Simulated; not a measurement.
Ni on the (000-1) surface of 4H silicon carbide (H on every top atom; a constructed slab, bottom: 1 H on 1 bottom sites), one in a cell of 33 Å², energies for each. Energies are against an atom of fcc Ni, ferromagnetic, without zero-point or thermal terms; each row is named by its start.

Calculation: PBE (plane waves to 420 eV, PAW).

Slab: 41 atoms, 10.8 Å thick at the start with caps and adatoms under the adsorbate (thin: gaps and levels are the slab's own); k 4x4x1, smearing 0.01 eV, dipole-corrected; 20 atoms held, the rest relaxed; each run with such symmetry as its start has; spin-polarised, no spin-orbit, no U, no dispersion correction.

A negative adsorption energy means that the adsorbate is more stable on the surface than in its reference. Heights count from the host atoms within 0.3 Å of the top one. Moments of ungapped slabs depend on the mesh.

| starting site | E_ads (eV) | height (Å) | nearest host atom (Å) | bonded to | change of the vacuum step (eV) | lateral drift (Å) | moment (μB) |
|---|---|---|---|---|---|---|---|
| top H (the adsorbate is not bonded to the surface) | 4.68 | 2.13 | H 2.13 | none within bonding distance | 0.67 | 0.0 | 2.0 |
| hollow H-H-H over Si at depth 1.7 Å | 4.09 | 0.32 | H 1.81 | 3 C + 3 H + Si | 0.47 | 0.0 | 0.0 |
| hollow H-H-H over Si at depth 4.2 Å | 3.53 | -0.33 | C 2.02 | 3 C + 3 Si | 0.34 | 0.0 | 0.0 |
| bridge H-H (span 3.1 Å) | 3.53 | -0.33 | C 2.02 | 3 C + 3 Si | 0.35 | 0.9 | 0.0 |
